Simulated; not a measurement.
Ag on the 1x1 (10-10) surface of wurtzite AlN (cut with top plane Al + N), one in a 2x1 cell, energies for each (31.4 Å²). Energies are against an atom of fcc Ag, without zero-point or thermal terms; each row is named by its start (#2, #3: further inequivalent places of a kind).

Level of theory: PBE (plane waves to 420 eV, PAW).

Set-up: 33 atoms, 8.9 Å thick at the start under the adsorbate (thin: gaps and levels are the slab's own); mesh 3x4x1; 0.01 eV smearing; dipole correction on; 16 atoms held, the rest relaxed; each run with such symmetry as its start has (all but the two hollow starts keep a mirror plane, which can hold Ag at a saddle point rather than a minimum); spin-polarised, no spin-orbit, no U, no dispersion correction.

A negative adsorption energy means that the adsorbate is more stable on the surface than in its reference. Starts that drift may end in the same place. Heights count from the host atoms within 0.3 Å of the top one. "Bonded to" is only a count of neighbours by distance, with a longer reach for the larger Al than for N, so a nearer N can be left out; it doesn't show where the chemical bonding is.

| starting site | E_ads (eV) | height (Å) | nearest host atom (Å) | bonded to | change of the vacuum step (eV) | lateral drift (Å) | moment (μB) |
|---|---|---|---|---|---|---|---|
| top N | 1.50 | 2.25 | N 2.30 | Al + N | -0.03 | 0.6 | 1.0 |
| top Al | 1.50 | 2.25 | N 2.31 | Al + N | -0.03 | 1.1 | 1.0 |
| top Al #2 | 1.45 | 1.70 | N 2.63 | 3 Al | -0.16 | 0.8 | 1.0 |
| hollow Al-Al-N-N | 1.48 | 1.95 | N 2.55 | 3 Al | -0.09 | 0.3 | 1.0 |
| hollow beside Al | 1.15 | 1.89 | N 2.24 | Al + N | -0.27 | 0.8 | 1.0 |
| bridge Al-Al-Al-N (span 3.1 Å) | 1.48 | 1.95 | N 2.57 | 3 Al | -0.11 | 0.2 | 1.0 |
